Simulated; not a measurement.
The reference is BeSe in the zinc blende structure (space group F-43m, No. 216; a = 5.178 Å). Axes: x, y, z lie along the cube axes.

Level of theory: Kohn–Sham DFT with the PBE functional, run with PAW and 420 eV plane waves, without spin-orbit coupling.

It is then changed as follows: uniaxial strain ε_zz = −1.00 %, all other strain components held at zero; the atoms relax in the strained cell.

### Question
Predict the stress tensor and what it implies for the stiffness.

### Answer
Stress of the strained cell less that of the base (GPa, compression positive):
```
   0.51    0.00    0.00
   0.00    0.51    0.00
   0.00    0.00    1.29
```

Then −Δσ_ii/ε with ε = -0.0100 gives relaxed-ion elastic constants: C33 ≈ 129 GPa, C13 ≈ 51 GPa and C23 ≈ 51 GPa.

Stability against distortions was not tested.
